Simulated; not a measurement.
The reference is Ge in the diamond structure (space group Fd-3m, No. 227; a = 5.7622 Å).

Level of theory: DFT with PBE, PAW potentials and a 420 eV plane-wave cutoff, no spin-orbit coupling, earlier PAW set.

Base values:

```
Item               Result
---------------  --------
Volume per atom  23.92 Å³
```

It is then changed as follows: cell and atoms relaxed at a pressure of 4.2 GPa.

Task: Predict the new valley order and volume per atom.

Result: The valley order (the lowest conduction-band minima on the path, energy above the VBM, named in the base's zone) is Γ 0.09 eV; L along ⟨111⟩ 0.20 eV; a point along ⟨100⟩, about 0.9 Å⁻¹ from Γ 0.55 eV; the volume per atom drops by 1.433 Å³, from 23.92 Å³ to 22.48 Å³.

PBE leaves the unloaded cell without a gap. In real germanium the lowest conduction minimum at ambient pressure is at L, and pressure raises Γ faster than L, so the order with Γ lowest is a miss of PBE. Load acts through the strain it causes; cell and atoms are relaxed under it. Whether these cells are dynamically stable was not tested. Germanium turns to the denser β-tin phase only at a higher pressure than this; that phase was not computed.
